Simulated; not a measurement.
Start of a relaxation of TiSe2 on TiSe2 (TiSe2 octahedral (1T); facing Se atop Se, which symmetry holds and which is mostly a maximum against sliding):

```yaml
crystal:
  lattice:
    - [3.48297, 0.00000, 0.00000]
    - [-1.74149, 3.01634, 0.00000]
    - [0.00000, 0.00000, 27.30000]
  atoms:
    - { symbol: Se, position: [0.66667, 0.33333, 0.32967] }
    - { symbol: Ti, position: [0.00000, 0.00000, 0.38645] }
    - { symbol: Se, position: [0.33333, 0.66667, 0.44322] }
    - { symbol: Se, position: [0.33333, 0.66667, 0.55678] }
    - { symbol: Ti, position: [0.66667, 0.33333, 0.61355] }
    - { symbol: Se, position: [0.00000, 0.00000, 0.67033] }
```

Calculation: PBE+D3(BJ) (plane waves to 420 eV, PAW). Scalar-relativistic, without spin–orbit coupling; the runs are not spin-polarised. Its k-point mesh 15×15×1, Fermi–Dirac width 0.05 eV. A dipole correction is on.

Held fixed: the whole cell; free forces relaxed under 0.012 eV/Å.

Problem. What does it relax into, and how much energy is released?

Solution. The energy falls by 0.042 eV, and the end has space group P-3m1, which the start had and the run cannot lower; the largest move of an atom within the cell is 0.186 Å (Se6).

```yaml
crystal:
  lattice:
    - [3.48297, 0.00000, 0.00000]
    - [-1.74149, 3.01634, 0.00000]
    - [0.00000, 0.00000, 27.30000]
  atoms:
    - { symbol: Se, position: [0.66667, 0.33333, 0.32284] }
    - { symbol: Ti, position: [0.00000, 0.00000, 0.38032] }
    - { symbol: Se, position: [0.33333, 0.66667, 0.43719] }
    - { symbol: Se, position: [0.33333, 0.66667, 0.56281] }
    - { symbol: Ti, position: [0.66667, 0.33333, 0.61968] }
    - { symbol: Se, position: [0.00000, 0.00000, 0.67716] }
```
